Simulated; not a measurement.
The parent structure is HgTe in the zinc blende structure (space group F-43m, No. 216; a = 6.6507 Å). Axes: x, y, z lie along the cube axes.

All numbers come from PBE (plane waves to 420 eV, PAW, no SOC).

Strains are applied to the cell and any free atomic positions relax.

One change was made to it. Results:

| quantity | base | after |
|---|---|---|
| largest internal atomic displacement | – | 0.011 Å |
| valley order (the lowest conduction-band minima on the path, energy above the VBM, named in the base's zone) | – | Γ 0.01 eV; L along [1-11] 0.62 eV; L along [11-1] 0.75 eV |
| shortest interatomic distance | 288.0 pm | 287.6 pm |
| energy relative to the base (free energy F) | 0 meV/atom | +0.7 meV/atom |

Which of these changes matches the shifts?
A. tensor shear ε_xy = +1.71 %
B. tensor shear ε_xy = +2.00 %
C. tensor shear ε_xy = +0.86 %

C, tensor shear ε_xy = +0.86 %. For comparison, the valley order in the other runs: tensor shear ε_xy = +2.00 % gives Γ 0.01 eV; L along [1-1-1] 0.50 eV; L along [111] 0.78 eV; tensor shear ε_xy = +1.71 % gives Γ 0.01 eV; L along [1-1-1] 0.53 eV; L along [111] 0.77 eV.

Spin-orbit coupling, missing from the scalar runs, can matter with Hg and Te. No phonon test of stability was made. The final runs are not spin-polarised.

The program is a first-principles code.
